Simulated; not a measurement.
```
BN
1.0
    2.55452     0.00000     0.00000
   -1.27726     2.21228     0.00000
    0.00000     0.00000     4.22456
B N
2 2
Direct
  0.66667   0.33333   0.99981
  0.33333   0.66667   0.49981
  0.66667   0.33333   0.62519
  0.33333   0.66667   0.12519
```

Relaxed-ion tensors in this frame from PBE. Proper piezoelectric stress tensor e (C/m²):

```
 0.00   0.00   0.00   0.00  -0.38   0.00
 0.00   0.00   0.00  -0.38   0.00   0.00
-0.40  -0.40   1.09   0.00   0.00   0.00
```

Stiffness C (GPa):

```
 923   129  58.0   0.0   0.0   0.0
 129   923  58.0   0.0   0.0   0.0
58.0  58.0  1010   0.0   0.0   0.0
 0.0   0.0   0.0   330   0.0   0.0
 0.0   0.0   0.0   0.0   330   0.0
 0.0   0.0   0.0   0.0   0.0   397
```

The cell is a database entry relaxed within its symmetry; it need not be the phase found at ambient conditions.

Question: Obtain the piezoelectric strain tensor d.

Answer: d = e S with S = C⁻¹, in pC/N:

```
 0.0   0.0   0.0   0.0  -1.2   0.0
 0.0   0.0   0.0  -1.2   0.0   0.0
-0.4  -0.4   1.1   0.0   0.0   0.0
```
Away from Γ the polar cell without biaxial strain shows no imaginary mode on a 2×2×2 mesh.
